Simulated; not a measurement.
zinc blende ZnSe, (001) cell, strained to ZnSe +3.0% (held in plane at the lattice of ZnSe strained by +3 %): strain +3.01 and +3.01 % in plane, -3.48 % along the normal after relaxing.

```xyz
4
Lattice="4.1756 0.0000 0.0000 0.0000 4.1756 0.0000 0.0000 0.0000 5.5332" Properties=species:S:1:pos:R:3 pbc="T T T"
Zn     0.0000     0.0000     0.0000
Se     2.0878     0.0000     1.3833
Zn     2.0878     2.0878     2.7666
Se     0.0000     2.0878     4.1499
```

Values marked by level come from PBE (plane waves to 420 eV, PAW); PBE with spin-orbit coupling (plane waves to 420 eV, PAW); HSE06 (plane waves to 420 eV, PAW); HSE06 with spin-orbit coupling (plane waves to 420 eV, PAW). Geometries and values that name no level are of the first. Values not marked SOC have no spin–orbit coupling; PBE gaps are too small against experiment. Its k-point mesh 8×8×6, Fermi–Dirac width 0.01 eV. HSE06 ran on meshes of its own (5×5×4, 4×4×3); its edges and gaps are taken over the mesh and over extra points off it, mostly where PBE has its edges.

All levels ran on one geometry.

```csv
level,mesh,gap (eV),valence edge over the mean potential (eV),conduction edge (eV)
PBE,8×8×6,0.91,1.30,2.22
HSE06,5×5×4,…,…,…
PBE+SOC,8×8×6,0.84,1.38,2.22
HSE06+SOC,4×4×3,…,…,…
```

**Question.** Fill in the missing entries.

**Answer.** 
- HSE06, gap (eV): 1.99
- HSE06, valence edge over the mean potential (eV): 0.68
- HSE06, conduction edge (eV): 2.68
- HSE06+SOC, gap (eV): 1.91
- HSE06+SOC, valence edge over the mean potential (eV): 0.78
- HSE06+SOC, conduction edge (eV): 2.69
